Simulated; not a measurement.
Here is the system:

Host crystal: monolayer 1H MoS2, with a band gap (PBE, scalar-relativistic without spin-orbit coupling).

End structure of NH3 on monolayer 1H MoS2, one in a 3x3 cell, started at the site 'hollow S-S-S':

```yaml
crystal:
  lattice:
    - [9.55396, 0.00000, 0.00000]
    - [-4.77698, 8.27397, 0.00000]
    - [0.00000, 0.00000, 22.50000]
  atoms:
    - { symbol: Mo, position: [0.11105, 0.22209, 0.50011] }
    - { symbol: Mo, position: [0.11112, 0.55557, 0.50001] }
    - { symbol: Mo, position: [0.11105, 0.88896, 0.50011] }
    - { symbol: Mo, position: [0.44438, 0.22219, 0.49982] }
    - { symbol: Mo, position: [0.44444, 0.55556, 0.50000] }
    - { symbol: Mo, position: [0.44444, 0.88888, 0.50001] }
    - { symbol: Mo, position: [0.77781, 0.22219, 0.49982] }
    - { symbol: Mo, position: [0.77782, 0.55562, 0.49982] }
    - { symbol: Mo, position: [0.77791, 0.88896, 0.50011] }
    - { symbol: S, position: [0.22262, 0.11131, 0.56948] }
    - { symbol: S, position: [0.22223, 0.44445, 0.56950] }
    - { symbol: S, position: [0.22222, 0.77778, 0.56951] }
    - { symbol: S, position: [0.55564, 0.11130, 0.56934] }
    - { symbol: S, position: [0.55565, 0.44436, 0.56933] }
    - { symbol: S, position: [0.55555, 0.77777, 0.56950] }
    - { symbol: S, position: [0.88870, 0.11131, 0.56947] }
    - { symbol: S, position: [0.88871, 0.44435, 0.56934] }
    - { symbol: S, position: [0.88869, 0.77739, 0.56947] }
    - { symbol: S, position: [0.22193, 0.11096, 0.43052] }
    - { symbol: S, position: [0.22215, 0.44432, 0.43060] }
    - { symbol: S, position: [0.22216, 0.77784, 0.43060] }
    - { symbol: S, position: [0.55544, 0.11087, 0.43042] }
    - { symbol: S, position: [0.55545, 0.44456, 0.43042] }
    - { symbol: S, position: [0.55568, 0.77785, 0.43060] }
    - { symbol: S, position: [0.88903, 0.11097, 0.43052] }
    - { symbol: S, position: [0.88913, 0.44456, 0.43042] }
    - { symbol: S, position: [0.88904, 0.77807, 0.43052] }
    - { symbol: N, position: [0.99993, 0.00011, 0.71207] }
    - { symbol: H, position: [0.08246, 0.97336, 0.72957] }
    - { symbol: H, position: [0.02646, 0.10975, 0.72914] }
    - { symbol: H, position: [0.89007, 0.91736, 0.72908] }
```

Model: 31-atom slab, 2x2x1 mesh, Fermi-Dirac 0.01 eV, dipole correction, single point; no symmetry held, on the structure that PBE left; no spin, no spin-orbit, no U, no dispersion correction. At the end no host atom lies within bonding distance. In PBE it is, or lies within 0.03 eV of, the lowest of the starts that converged; the order may differ at this level.

A negative adsorption energy means that the adsorbate is more stable on the surface than in its reference.

Estimate the adsorption energy against NH3(g) at the same level that HSE06, at the PBE geometry returns for this input.

-0.017 eV

Predict the change of the step from the bottom to the top vacuum level, against the clean slab from HSE06, at the PBE geometry.

-0.74 eV
